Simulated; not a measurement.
Start of a relaxation of ZrS2 on ZrS2 on ZrS2 on ZrS2 on ZrS2 on ZrS2 (ZrS2 octahedral (1T); facing atoms over hollows or bridges):

```xyz
18
Lattice="3.6489 0.0000 0.0000 -1.8245 3.1601 0.0000 0.0000 0.0000 50.9000" Properties=species:S:1:pos:R:3 pbc="T T T"
S      1.8245     1.0534     9.0000
Zr     0.0000     0.0000    10.4500
S      0.0000     2.1067    11.9000
S      0.0000     0.0000    15.0000
Zr     0.0000     2.1067    16.4500
S      1.8245     1.0534    17.9000
S      0.0000     2.1067    21.0000
Zr     1.8245     1.0534    22.4500
S     -1.8245     3.1601    23.9000
S      1.8245     1.0534    27.0000
Zr     0.0000     0.0000    28.4500
S      0.0000     2.1067    29.9000
S      1.8245     3.1601    33.0000
Zr     0.0000     2.1067    34.4500
S      1.8245     1.0534    35.9000
S      0.0000     2.1067    39.0000
Zr     1.8245     1.0534    40.4500
S      1.8245     3.1601    41.9000
```

All values below come from PBE+D3(BJ) (plane waves to 420 eV, PAW). Scalar-relativistic, without spin–orbit coupling. Its k-point mesh 9×9×1, Fermi–Dirac width 0.01 eV. A dipole correction is on.

Held fixed: the whole cell; free forces relaxed under 0.012 eV/Å.

Question: What does it relax into, and how much energy is released?

Answer: The energy falls by 0.021 eV, and the end has space group P-3m1, which the start had and the run cannot lower; the largest move of an atom within the cell is 0.334 Å (S3).

```xyz
18
Lattice="3.6489 0.0000 0.0000 -1.8245 3.1601 0.0000 0.0000 0.0000 50.9000" Properties=species:S:1:pos:R:3 pbc="T T T"
S      1.8245     1.0534     9.3234
Zr     0.0000     0.0000    10.7811
S      0.0000     2.1067    12.2342
S      0.0000     0.0000    15.2028
Zr     0.0000     2.1067    16.6549
S      1.8245     1.0534    18.1069
S      0.0000     2.1067    21.0690
Zr     1.8245     1.0534    22.5212
S     -1.8245     3.1601    23.9737
S      1.8245     1.0534    26.9263
Zr     0.0000     0.0000    28.3788
S      0.0000     2.1067    29.8311
S      1.8245     3.1601    32.7931
Zr     0.0000     2.1067    34.2451
S      1.8245     1.0534    35.6971
S      0.0000     2.1067    38.6658
Zr     1.8245     1.0534    40.1189
S      1.8245     3.1601    41.5766
```
